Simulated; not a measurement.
Take ZrS2 in the CdI2 type structure (space group P-3m1, No. 164; layered, stacked along the Cartesian z axis) as the base.

```
ZrS2
1.0
    3.63482     0.00000     0.00000
   -1.81741     3.14785     0.00000
    0.00000     0.00000     5.71960
Zr S
1 2
Direct
  0.00000   0.00000   0.00000
  0.33333   0.66667   0.25534
  0.66667   0.33333   0.74466
```

Cartesian axes are those of the cell as printed.

The values are results of PBE-D3(BJ), PAW, 420 eV (no SOC), not measurements.

The change: uniaxial strain ε_xx = +3.00 %, all other strain components held at zero, atoms relaxed at fixed cell.

Question: Predict the stress tensor and what it implies for the stiffness.

Answer: Stress of the strained cell less that of the base (GPa, compression positive):
```
  -3.78    0.00    0.00
   0.00   -0.77    0.09
   0.00    0.09   -0.25
```

Then −Δσ_ii/ε with ε = 0.0300 gives secant stiffness values (nonlinear terms included at this strain): C11 ≈ 126 GPa, C12 ≈ 26 GPa and C13 ≈ 8.4 GPa.

As a check, the harmonic strain energy −½ V₀ Δσ:ε is 7.7 meV/atom; the computed energy rise is 7.9 meV/atom.

No phonon test of stability was made.
